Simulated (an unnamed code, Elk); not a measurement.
An Elk input for a self-consistent single point of LaPb3 (Pm-3m, 4 atoms in the cell) (DFT, PBEsol, all-electron FP-LAPW, Elk's shipped species files, LAPW+lo basis):

```
tasks
  0

xctype
  22

rgkmax
  7.5

gmaxvr
  14.0

nxoapwlo
  1

stype
  0

swidth
  0.00499791

avec
    9.3154351670    0.0000000000    0.0000000000
    0.0000000000    9.3154351670    0.0000000000
    0.0000000000    0.0000000000    9.3154351670

atoms
  2   : nspecies
  'La.in'   : spfname
  1   : natoms; atposl, bfcmt below
  0.0000000000  0.0000000000  0.0000000000    0.0 0.0 0.0
  'Pb.in'   : spfname
  3   : natoms; atposl, bfcmt below
  0.0000000000  0.5000000000  0.5000000000    0.0 0.0 0.0
  0.5000000000  0.0000000000  0.5000000000    0.0 0.0 0.0
  0.5000000000  0.5000000000  0.0000000000    0.0 0.0 0.0

ngridk
  7 7 7
```

Problem. Write the same calculation as an input for the unnamed code.

Solution. One input that does it (others would too):

Unnamed-code input:
```yaml
crystal:
  lattice:
    - [4.929516, 0.000000, 0.000000]
    - [0.000000, 4.929516, 0.000000]
    - [0.000000, 0.000000, 4.929516]
  atoms:
    - { symbol: La, position: [0.000000, 0.000000, 0.000000] }
    - { symbol: Pb, position: [0.000000, 0.500000, 0.500000] }
    - { symbol: Pb, position: [0.500000, 0.000000, 0.500000] }
    - { symbol: Pb, position: [0.500000, 0.500000, 0.000000] }
kpoints:
  mp_grid:
    grid: [7, 7, 7]
hamiltonian:
  xc: pbesol
  pseudopotentials:
    paw: { folder: ./paw }
    kind: paw
scf:
  occupations:
    method: gaussian
    width: 0.136
output:
  forces: true
  eigenvalues: true
  stress: true
```

Basis settings and potentials, where a program has them, do not carry over. This input uses DFT, PBEsol, plane waves, PAW files made with PBE.

The starting cell comes from a database of computed structures (which also holds hypothetical and non-ambient phases and stackings), without a prior relaxation at this level. Its lattice was rescaled by a random factor within 2.5 % of one.
